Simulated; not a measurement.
**Effect of tensor shear ε_xz = +2.00 % on Rh**

Consider Rh in the fcc (Cu type) structure (space group Fm-3m, No. 225; a = 3.830 Å). Axes: x, y, z lie along the cube axes.

Now apply this change: tensor shear ε_xz = +2.00 % (engineering shear γ = 0.0400), atoms relaxed at fixed cell.

Calculations: PBE, no spin-orbit coupling. k-mesh 21×21×21 (Γ-centred); smearing 0.05 eV (Fermi–Dirac).

| quantity | base | changed | shift |
|---|---|---|---|
| space group | Fm-3m (No. 225) | Immm (No. 71) | – |
| energy relative to the base (free energy F) | 0 meV/atom | +13 meV/atom | +13 meV/atom |
| pressure (mean of the normal stresses, compression positive) | 0.0 GPa | 0.5 GPa | +0.5 GPa |
| band gap | zero | zero | – |
| stress (xx, yy, zz, yz, xz, xy; compression positive) (rough) | – | (0.8, 0.0, 0.8, 0.0, -7.4, 0.0) GPa | – |

Without a gap, meshes like the base's 21×21×21 leave anisotropic stresses uncertain by several tenths of a GPa, and small strain energies with them. The cells carry an imposed strain or load. Whether these cells are dynamically stable was not tested. All final runs are without spin polarisation.
